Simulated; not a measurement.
Co on the 1x1 (0001) surface of hcp Ti, one in a 2x2 cell, energies for each (29.9 Å²). Energies are against an atom of hcp Co, ferromagnetic, without zero-point or thermal terms; each row is named by its start.

Calculation: PBE (plane waves to 420 eV, PAW).

Model: slab of 16 Ti atoms, 6.8 Å thick at the start under the adsorbate (thin: gaps and levels are the slab's own), 6x6x1 mesh, Fermi-Dirac 0.1 eV, dipole correction, 8 atoms held, the rest relaxed; each run with such symmetry as its start has; spin-polarised, no spin-orbit, no U, no dispersion correction.

A negative adsorption energy means that the adsorbate is more stable on the surface than in its reference. Starts that drift may end in the same place. Heights count from the host atoms within 0.3 Å of the top one. The count of bonded atoms uses a loose distance cutoff: for the top site, only the Ti beneath Co is truly bonded, and the other six are that atom's surface neighbours, much farther from Co. Symmetry holds Co on top there. The moment is the whole cell's, not that of Co: more than half of it sits on the Ti atoms of the slab's bare bottom face.

```tsv
starting site	E_ads (eV)	height (Å)	nearest host atom (Å)	bonded to	Δ work function (eV)	lateral drift (Å)	moment (μB)
top Ti	(withheld)	1.53	Ti 1.95	7 Ti	(withheld)	0.0	1.2
hollow Ti-Ti-Ti	-0.01	1.57	Ti 2.29	3 Ti	-0.23	0.0	1.0
hollow Ti-Ti-Ti over Ti at depth 2.2 Å	0.14	1.58	Ti 2.31	3 Ti	(withheld)	0.0	1.2
bridge Ti-Ti (span 2.9 Å)	-0.01	1.57	Ti 2.29	3 Ti	-0.23	0.8	1.0
```

Problem. What belongs in the gaps?

Solution. 
- top Ti, E_ads (eV): 1.00
- top Ti, Δ work function (eV): -0.17
- hollow Ti-Ti-Ti over Ti at depth 2.2 Å, Δ work function (eV): -0.26
